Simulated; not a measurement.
Some atoms of an NVE trajectory of SiC (zinc blende; 3C polytype), cell Si32C32, begun in the crystal structure [in the run: it stayed crystalline; mean temperature 293 K (target 300 K); density 3.20 g/cm³]; time step 1.0 fs, velocity Verlet. These are r2SCAN (plane waves, PAW) values and carry that method's errors. On the run's last frame a denser k-mesh moved the forces by 0.029 eV/Å rms, the static pressure by -0.18 GPa and the free energy by -61 meV/atom, which is about how far such values are converged.

```json
[
 {"atom": "Si6", "mass (u)": "28.085", "x y z (Å)": "0.04675 2.05896 2.19252", "v (Å/fs)": "-0.001313 0.001561 0.002715", "F (eV/Å)": "-0.5244 1.8896 0.7208"},
 {"atom": "C11", "mass (u)": "12.011", "x y z (Å)": "3.30194 1.03053 5.55495", "v (Å/fs)": "-0.001839 0.001351 -0.001102", "F (eV/Å)": "0.5160 -0.2138 -1.1195"},
 {"atom": "C27", "mass (u)": "12.011", "x y z (Å)": "3.29665 5.33538 5.55131", "v (Å/fs)": "0.002396 0.003108 -0.004306", "F (eV/Å)": "-0.8827 0.4011 -0.8672"},
 {"atom": "Si45", "mass (u)": "28.085", "x y z (Å)": "4.42078 -0.05277 4.47188", "v (Å/fs)": "0.001188 -0.001150 -0.000942", "F (eV/Å)": "0.3297 -0.3391 -0.2366"},
 {"atom": "C51", "mass (u)": "12.011", "x y z (Å)": "7.64009 5.36487 1.19186", "v (Å/fs)": "-0.000752 0.002921 -0.002135", "F (eV/Å)": "0.3856 0.3403 -0.9791"},
 {"atom": "Si56", "mass (u)": "28.085", "x y z (Å)": "6.53260 6.42222 0.09447", "v (Å/fs)": "-0.001444 -0.003867 0.004338", "F (eV/Å)": "0.4108 0.7440 -0.1912"}
]
```

Question: Give their positions one step later.

Answer: x' = x + vΔt + FΔt²/(2m), with 1 eV/(Å·u) = 0.0096485 Å/fs².
| atom | x' y' z' (Å) |
|---|---|
| Si6 | 0.04535 2.06085 2.19536 |
| C11 | 3.30031 1.03179 5.55340 |
| C27 | 3.29870 5.33865 5.54666 |
| Si45 | 4.42203 -0.05398 4.47090 |
| C51 | 7.63949 5.36793 1.18933 |
| Si56 | 6.53123 6.41848 0.09878 |
